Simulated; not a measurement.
Zr on a cation site across 3 hosts. Computed with PBE, PAW (plane waves to 420 eV). Charged cells are image-corrected; levels hold to tenths of an eV, spin–orbit coupling is left out, only levels at least 0.1 eV inside the gap count (those within 0.2 eV of an edge may still be shallow), and each defect is the lowest state found from one start.

```csv
host,site at the start,"sites, k-points",gap (eV),localised charge states,levels above the VBM (eV)
metastable zinc-blende GaN,the Ga site,"64, 2×2×2 shifted",1.54,+1,none; +1 throughout
wurtzite GaN,the Ga site,"96, 2×2×2 shifted",1.71,+1,none; +1 throughout
corundum,the Al site,"120, 2×2×2 Γ-centred",5.85,"+1, 0",(+1/0) 5.06
```

The lowest level as a share of the gap: corundum: 5.06 / 5.85 = 0.86. No level in metastable zinc-blende GaN, wurtzite GaN.
